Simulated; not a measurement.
**A computed series for PbSe: response to strain**

Take PbSe in the rock salt structure (space group Fm-3m, No. 225; a = 6.218 Å) as the base. Axes: x, y, z lie along the cube axes.

Strains are applied to the cell and any free atomic positions relax; under biaxial strain the out-of-plane vector relaxes too.

Levels (PAW): PBE (420 eV, no spin-orbit coupling); r2SCAN (500 eV, no spin-orbit coupling).

The base cell above is that of PBE; each level relaxes its own structures.

Notes on the quantities. energy relative to the base: free energy F.

| case | energy relative to the base, PBE | energy relative to the base, r2SCAN |
|---|---|---|
| biaxial strain −3.51 %, plane normal [001], relaxed out of plane | +33 meV/atom | [?] |
| biaxial strain −2.44 %, plane normal [001], relaxed out of plane | +15 meV/atom | [?] |
| biaxial strain +4.78 %, plane normal [110], relaxed out of plane | +34 meV/atom | +37 meV/atom |
| isotropic strain +0.73 % | +2.1 meV/atom | [?] |
| isotropic strain +0.93 % | +3.3 meV/atom | +3.6 meV/atom |
| isotropic strain +4.95 % | +82 meV/atom | +89 meV/atom |
| uniaxial strain ε_xx = −3.85 % | +19 meV/atom | +21 meV/atom |
| uniaxial strain ε_yy = −4.33 % | +25 meV/atom | +27 meV/atom |
| uniaxial strain ε_zz = +1.87 % | +3.5 meV/atom | [?] |
| uniaxial strain ε_zz = +3.59 % | +12 meV/atom | +13 meV/atom |
| tensor shear ε_yz = +2.21 % | +3.2 meV/atom | [?] |
| tensor shear ε_yz = −0.83 % | +0.4 meV/atom | [?] |

Task: Complete the table.

Result: 
- biaxial strain −3.51 %, plane normal [001], relaxed out of plane, energy relative to the base, r2SCAN: +36 meV/atom
- biaxial strain −2.44 %, plane normal [001], relaxed out of plane, energy relative to the base, r2SCAN: +17 meV/atom
- isotropic strain +0.73 %, energy relative to the base, r2SCAN: +2.2 meV/atom
- uniaxial strain ε_zz = +1.87 %, energy relative to the base, r2SCAN: +3.8 meV/atom
- tensor shear ε_yz = +2.21 %, energy relative to the base, r2SCAN: +3.3 meV/atom
- tensor shear ε_yz = −0.83 %, energy relative to the base, r2SCAN: +0.5 meV/atom

The two levels differ by at most about 6.9 meV/atom. They put the cases in the same order.

A biaxial case was relaxed in a doubled cell and then solved in the primitive one. Stability against distortions was not tested.
